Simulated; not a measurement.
**H on the 1x1 (0001) surface of MoP (cut with top plane P), one in a 2x2 cell, started at the site 'bridge P-P (span 3.2 Å)'**

All values below come from PBE (plane waves to 420 eV, PAW).

Model: 29-atom slab, 9.6 Å thick at the start under the adsorbate (thin: gaps and levels are the slab's own), 5x5x1 mesh, Fermi-Dirac 0.1 eV, dipole correction, 12 atoms held, the rest relaxed; symmetry of the start imposed; no spin, no spin-orbit, no U, no dispersion correction. At the end it is bonded to 2 P. In PBE this state lies 0.98 eV over the lowest of the starts that converged ('top P').

The adsorption energy against ½ H2(g) is 0.22 eV and the work function of the top face is 5.53 eV. The change of the work function is -0.025 eV and the change of the step from the bottom to the top vacuum level, against the clean slab is -0.026 eV. The energy released by relaxation is 0.27 eV. The height of the binding atom over the mean of the host atoms within 0.3 Å of the top one comes out as 0.955 Å, the nearest host atoms of the binding atom is P at 1.73 Å, P at 1.73 Å, P at 2.78 Å and the largest move of a host atom comes out as 0.18 Å. The cost is very roughly 15 core-minutes.

A negative adsorption energy means that the adsorbate is more stable on the surface than in its reference.
